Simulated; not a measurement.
Band offset of MgTe/CdTe (110) on InSb by the potential line-up, from a (110) superlattice of 7 layers of MgTe and 7 of CdTe (both in the zinc blende type), in-plane lattice that of InSb; the cell holds Mg7Te14Cd7 (MgTe held in this type, which need not be the stable form); the substrate's cell, relaxed on its own mesh, departs from cubic by 0.3 %. Offsets are the edge of CdTe less that of MgTe.

Methods: PBE (plane waves to 420 eV, PAW); HSE06 (plane waves to 420 eV, PAW). Geometries and values that name no level are of the first. No spin–orbit coupling; with elements this heavy it can move edges by tenths of an eV. Its k-point mesh 5×4×1, Fermi–Dirac width 0.01 eV. HSE06 ran on meshes of its own (4×3×5, 4×3×4); its edges and gaps are taken over the mesh and over extra points off it, mostly where PBE has its edges.

```tsv
quantity (eV)	MgTe	CdTe
valence edge over the bulk's mean potential (HSE06)	-0.939	-0.662
conduction edge over the same (HSE06)	1.989	0.743
```

In the superlattice the mean electrostatic potential energy in CdTe lies +0.233 eV against that in MgTe (PBE).

**Question.** Work out the offsets and the type of alignment.

**Answer.** Valence: -0.662 − (-0.939) + (+0.233) = +0.51 eV. Conduction: 0.743 − (1.989) + (+0.233) = -1.01 eV. The junction is type I (straddling).
